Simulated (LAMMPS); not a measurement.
Consider a twist boundary about [110] in Ni (fcc), boundary plane (110), in-plane axes [1-11] of one grain along [-111] of the other (0 K).

Computed with classical force field (static), pair style meam, file MoCoNiVFeAlCr_2nn.meam; code LAMMPS.

| Property | Value |
|---|---|
| boundary energy (lowest found) | 1.25 J/m² |
| excess volume | 0.38 Å |
| Σ | 3 |
| rotation about the axis | 109.5 ° |
| disorientation (full cubic symmetry) | 60.00 ° |
| largest excess energy of an atom | 0.26 eV |
| lattice constant at 0 K | 3.521 Å |
| cost | very roughly 5 core-minutes |

Potential: file MoCoNiVFeAlCr_2nn.meam of the LAMMPS distribution; its header cites Wang, J., Kwon, H., Kim, H.S. et al. A neural network model for high entropy alloy design. npj Comput Mater 9, 60 (2023).
